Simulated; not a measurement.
Antifluorite Li2S, relaxed (plane waves) with several semilocal functionals. Each gives its own volume and its own bulk modulus:

```
level   V0 (Å³/atom)  bulk modulus (GPa)   ln V0   ln B0
------  ------------  ------------------  ------  ------
LDA           14.377               46.11  2.6656  3.8310
PBEsol        15.070               42.08  2.7127  3.7396
PBE           15.478               40.68  2.7394  3.7057
```

### Question
Fit a straight line to ln B0 against ln V0. What does it predict for r²SCAN, whose volume is 15.357 Å³/atom?

### Answer
With x = ln V0 and y = ln B0: means 2.70590 and 3.75877; Σ(Δx Δy) = -0.004819, Σ(Δx²) = 0.002793, so the slope is -1.73. At x = 2.7316 the line gives y = 3.75877 + (-1.73) × (2.7316 − 2.70590) = 3.7143, or 41.03 GPa. The run with r²SCAN gives 42.34 GPa, +3.2 % from the line. The rows used scatter about it by up to 0.7 %, while the largest value lies 13 % above the smallest. For comparison, PBE's own equation of state has B′ = 3.9, the slope −d ln B/d ln V at a fixed functional; the two needn't agree, since functionals also differ at one volume.

The program's density-functional and Hartree–Fock values are scalar-relativistic unless marked +SOC, with PAW data made under PBE.

The program is a code for electronic structure.
